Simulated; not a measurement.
The reference is TiO2 in the anatase structure (space group I4_1/amd, No. 141; a = 3.770 Å, c = 9.555 Å).

It is then changed as follows: every Ti is replaced by Zn, then cell and atoms are relaxed.

Levels (PAW, earlier PAW set): PBEsol (420 eV, no SOC); r2SCAN (500 eV, spin-orbit coupling left out).

The geometry is relaxed with PBEsol.

```
Property          Result
---------------  -------
PBEsol pressure  0.0 GPa
```

Predict the pressure from r2SCAN.

The pressure goes from zero to -1.0 GPa.

Single points use the geometry relaxed with PBEsol. Their cutoffs differ, which shifts pressures a little. No phonon test of stability was made. As relaxed here, ZnO2 is a hypothetical phase, not in the database extracts checked. The final runs are not spin-polarised.
